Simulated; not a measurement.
# A computed series for ZnSe: response to strain

Base system: ZnSe in the zinc blende structure (space group F-43m, No. 216; a = 5.733 Å). Axes: x, y, z lie along the cube axes.

Strains are applied to the cell and any free atomic positions relax; under biaxial strain the out-of-plane vector relaxes too.

All numbers come from PBE, no spin-orbit coupling.

Candidates:
(a) biaxial strain −1.50 %, plane normal [001], relaxed out of plane
(b) biaxial strain +2.50 %, plane normal [001], relaxed out of plane
(c) biaxial strain +3.00 %, plane normal [001], relaxed out of plane

Notes on the quantities. energy relative to the base: free energy F.

### Question
Order them by energy relative to the base, highest first.

### Answer
(c) biaxial strain +3.00 %, plane normal [001], relaxed out of plane (+9.2 meV/atom), (b) biaxial strain +2.50 %, plane normal [001], relaxed out of plane (+6.4 meV/atom), (a) biaxial strain −1.50 %, plane normal [001], relaxed out of plane (+2.5 meV/atom)

No phonon test of stability was made.
